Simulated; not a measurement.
This input is the reference run, BAs in the zinc blende structure (space group F-43m, No. 216), computed with PBE (PAW; 420 eV plane waves; no spin-orbit coupling):

Input:
```yaml
crystal:
  lattice:
    - [0, 2.4046330695, 2.4046330695]
    - [2.4046330695, 0, 2.4046330695]
    - [2.4046330695, 2.4046330695, 0]
  atoms:
    - { symbol: B, position: [0, 0, 0] }
    - { symbol: As, position: [0.25, 0.25, 0.25] }
basis: { ecutwfc: 420, ecutrho_ratio: 4, xc_grid: 2, fft_grid_basis: typed }
kpoints: { mp_grid: { grid: [12, 12, 12] } }
hamiltonian:
  xc: pbe
  dispersion: none
  pseudopotentials: { kind: paw }
scf: { occupations: { method: fermi_dirac, width: 0.05 }, convergence: { dr2_threshold: 0.0000000002 } }
output: { forces: true, stress: true }
checkpoint: { write: state.ck, write_every: 1000 }
```

Problem. Write the input for this change: tensile biaxial strain of 2.50 % in the plane normal to [111], as in epitaxy on a mismatched substrate; the out-of-plane cell vector and the atoms relax.

Solution. 
Input:
```yaml
crystal:
  lattice:
    - [3.4856813169, 0, 0]
    - [1.7428406585, 3.0186885699, 0]
    - [1.7428406585, -1.0062295233, 2.7419232112]
  atoms:
    - { symbol: B, position: [0, 0, 0] }
    - { symbol: As, position: [0.5, 0.25, 0.75] }
basis: { ecutwfc: 420, ecutrho_ratio: 4, xc_grid: 2, fft_grid_basis: typed }
kpoints: { mp_grid: { grid: [12, 12, 12] } }
hamiltonian:
  xc: pbe
  dispersion: none
  pseudopotentials: { kind: paw }
scf: { occupations: { method: fermi_dirac, width: 0.05 } }
relax: { f_tol: 0.005, max_steps: 50, cell: { stress_tol: 0.01, fix: [a, b, gamma] } }
output: { forces: true, stress: true }
checkpoint: { write: state.ck, write_every: 1000 }
```
This is the input that was run; other choices of cell and start would serve too.

No phonon test of stability was made.
